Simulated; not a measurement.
## HfN: tensor shear ε_xy = +0.86 %

Consider HfN in the rock salt structure (space group Fm-3m, No. 225; a = 4.548 Å; relaxed with 0.1 eV smearing). Axes: x, y, z lie along the cube axes.

Perturbation: a pure shear with ε_xy = ε_yx = 0.0086, atoms relaxed at fixed cell.

Computed with Kohn–Sham DFT with the PBE functional, run with PAW and 420 eV plane waves, spin-orbit coupling left out. Γ-centred 22×22×22 mesh, Fermi–Dirac width 0.1 eV.

The space group becomes Immm (No. 71) (base: Fm-3m (No. 225)) and the shortest interatomic distance remains 2.274 Å. The energy goes up by 1.3 meV/atom and the pressure (mean of the normal stresses, compression positive) remains 0.0 GPa. The band gap stays zero and the stress (xx, yy, zz, yz, xz, xy; compression positive) amounts to (0.0, 0.0, 0.0, 0.0, 0.0, -2.0) GPa.

The cells carry an imposed strain or load. No phonon test of stability was made. The final runs are not spin-polarised. An odd electron count without spin: HfN.
